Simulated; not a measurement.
# BN: response to strain

Base system: BN in the zinc blende structure (space group F-43m, No. 216).

```yaml
crystal:
  lattice:
    - [0.00000, 1.79027, 1.79027]
    - [1.79027, 0.00000, 1.79027]
    - [1.79027, 1.79027, 0.00000]
  atoms:
    - { symbol: B, position: [0.00000, 0.00000, 0.00000] }
    - { symbol: N, position: [0.25000, 0.25000, 0.25000] }
```

Cartesian axes are those of the cell as printed.

Strains are applied to the cell and any free atomic positions relax.

Method: LDA, scalar-relativistic without spin-orbit coupling.

Candidates:
(a) tensor shear ε_xy = +0.57 %
(b) tensor shear ε_xy = +1.43 %
(c) tensor shear ε_xy = +0.86 %
(d) tensor shear ε_xy = +2.00 %

Notes on the quantities. energy relative to the base: free energy F.

**Question.** Order them by energy relative to the base, lowest first.

**Answer.** (a) tensor shear ε_xy = +0.57 % (+1.1 meV/atom), (c) tensor shear ε_xy = +0.86 % (+2.5 meV/atom), (b) tensor shear ε_xy = +1.43 % (+7.0 meV/atom), (d) tensor shear ε_xy = +2.00 % (+14 meV/atom)

Stability against distortions was not tested.
